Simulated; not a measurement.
Levels about the gap of amorphous Si$_{39}$O$_{54}$C$_{12}$ (105 atoms in a cell of 1520 Å³, 2.30 g/cm³; zone centre alone, so wide bands show as single levels with stretches between that a denser mesh fills), at the geometry that PBE relaxed, where it gives 0.0 GPa on a denser mesh. The participation number counts the atoms over which a state spreads; weights are charges in smoothed Voronoi cells. Neighbours of Si are counted among O and C only: the cell also has Si-Si bonds, which the counts leave out, so a low count doesn't by itself mean a dangling bond. The levels come from a single point, so bond lengths are those of that geometry. Method of the levels: r2SCAN, scalar-relativistic without spin-orbit coupling. Sampling: the zone centre alone; Fermi-Dirac width 0.01 eV; collinear spin, started from moments on atoms (at the end a net moment of 0.0 μB, with unpaired spins of both signs, a broken-symmetry state; no other order was tried). At PBE the levels at both edges of the gap are localised (band-tail or defect states), and the nearest spread-out levels lie 2.9 eV apart at the zone centre.

The cell was made by melting and quenching with the CHGNet potential and then relaxed with DFT. O atoms were pushed apart under 1.9 Å during the dynamics, to hinder bonds among them. The hot cell started wider than the set density and was brought back towards it in steps. It is the lowest in DFT energy of 4 quenches. It is a model cell: composition and starting density were chosen by hand, and all elements were melted together. No dispersion term was used. Its density started from a set value of 2.32 and ended at 2.30 g/cm³. Cooling (nominally 400 K/ps over its main leg) ran many orders faster than in experiment, which tends to leave more defects and strain. One small periodic cell is one sample of the glass; other quenches scatter about these values. Volume and shape were free in the relaxation.

```
E - E(highest filled), eV  filling  spin  participation number        largest on  weight Si  weight C  weight O
-------------------------  -------  ----  --------------------  ----------------  ---------  --------  --------
-0.73                       filled    dn                   5.1  Si, 3 neighbours       0.61      0.09      0.29
-0.68                       filled    dn                   4.8  Si, 3 neighbours       0.68      0.11      0.21
-0.67                       filled    up                   5.5  Si, 3 neighbours       0.69      0.09      0.23
-0.52                       filled    dn                   7.4  Si, 3 neighbours       0.74      0.04      0.22
-0.51                       filled    up                   7.6  Si, 3 neighbours       0.74      0.04      0.22
0.00                        filled    dn                   6.0  Si, 1 neighbours       0.49      0.40      0.11
0.00                        filled    up                   6.0  Si, 1 neighbours       0.49      0.40      0.11
1.02                         empty    up                   9.8  Si, 3 neighbours       0.54      0.24      0.22
1.17                         empty    dn                   9.0  Si, 3 neighbours       0.54      0.24      0.23
1.43                         empty    dn                   6.6  Si, 3 neighbours       0.72      0.04      0.24
1.43                         empty    up                   6.6  Si, 3 neighbours       0.72      0.04      0.24
1.75                         empty    dn                   4.6  Si, 1 neighbours       0.65      0.06      0.30
1.75                         empty    up                   4.3  Si, 1 neighbours       0.65      0.06      0.30
1.88                         empty    up                  19.3  Si, 1 neighbours       0.61      0.13      0.26
```

Most localised among these is the empty level at +1.75 eV, on a Si atom, whose only neighbour among O and C is an O atom at 1.63 Å (Si-Si bonds not counted).
